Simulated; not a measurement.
**Au, response to strain**

The parent structure is Au in the fcc (Cu type) structure (space group Fm-3m, No. 225; relaxed with 0.1 eV smearing).

```xyz
1
Lattice="0.0000 2.0790 2.0790 2.0790 0.0000 2.0790 2.0790 2.0790 0.0000" Properties=species:S:1:pos:R:3 pbc="T T T"
Au     0.0000     0.0000     0.0000
```

Cartesian axes are those of the cell as printed.

Strains are applied to the cell and any free atomic positions relax; under biaxial strain the out-of-plane vector relaxes too.

Method: PBE (PAW, no spin-orbit coupling), earlier PAW set.

Notes on the quantities. energy relative to the base: free energy F; pressure: mean of the normal stresses, compression positive.

```csv
case,energy relative to the base,pressure,shortest interatomic distance
base,0 meV/atom,0.0 GPa,2.940 Å
"biaxial strain +1.07 %, plane normal [001], relaxed out of plane",+0.5 meV/atom,-0.3 GPa,2.928 Å
"biaxial strain +0.55 %, plane normal [111], relaxed out of plane",+0.3 meV/atom,-0.4 GPa,2.929 Å
"biaxial strain +1.07 %, plane normal [111], relaxed out of plane",+1.2 meV/atom,-0.7 GPa,2.920 Å
uniaxial strain ε_xx = −3.72 %,+13 meV/atom,6.0 GPa,2.886 Å
tensor shear ε_yz = −0.20 %,0.0 meV/atom,0.0 GPa,2.934 Å
```

Whether these cells are dynamically stable was not tested.
